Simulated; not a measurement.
# SiRh (Pnma, No. 62; cell taken from a computed entry)

Computed with PBE (plane waves, PAW).

Run with plane-wave cutoff 500 eV, no spin polarisation, scalar-relativistic PAW data made under PBE.

Cell (relaxed at this level):

```
RhSi
1.0
    5.58297     0.00000     0.00000
    0.00000     3.10704     0.00000
    0.00000     0.00000     6.41836
Si Rh
4 4
Direct
  0.18477   0.25000   0.44344
  0.81523   0.75000   0.55656
  0.31523   0.75000   0.94344
  0.68477   0.25000   0.05656
  0.00269   0.25000   0.79739
  0.99731   0.75000   0.20261
  0.49731   0.75000   0.29739
  0.50269   0.25000   0.70261
```

equilibrium volume per atom: 13.92 Å³/atom

Note: the relaxation could not lower the start's symmetry, so the cell can be a saddle point above a distorted one.

The computed numbers hold no vibrational or temperature effects.
